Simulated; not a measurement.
Results of r²SCAN0 (PAW) for antifluorite Li2Se.

Settings: plane-wave cutoff 520 eV, 8×8×8 k mesh, Fermi–Dirac smearing 0.01 eV, scalar-relativistic PAW data made under PBE.

The cell has the measured lattice: a = b = c = 6.0019 Å, α = β = γ = 90.00°.

Task: Give the computed band gap and smallest direct gap on the k points sampled.

Result: 
- band gap: 4.79 eV (on the SCF k mesh) (indirect)
- smallest direct gap on the k points sampled: 5.40 eV

Note: cell and atoms aren't relaxed at this level (pressure -0.7 GPa).

Spin–orbit coupling is not included.

The computed numbers hold no vibrational or temperature effects.

The program is a first-principles code.
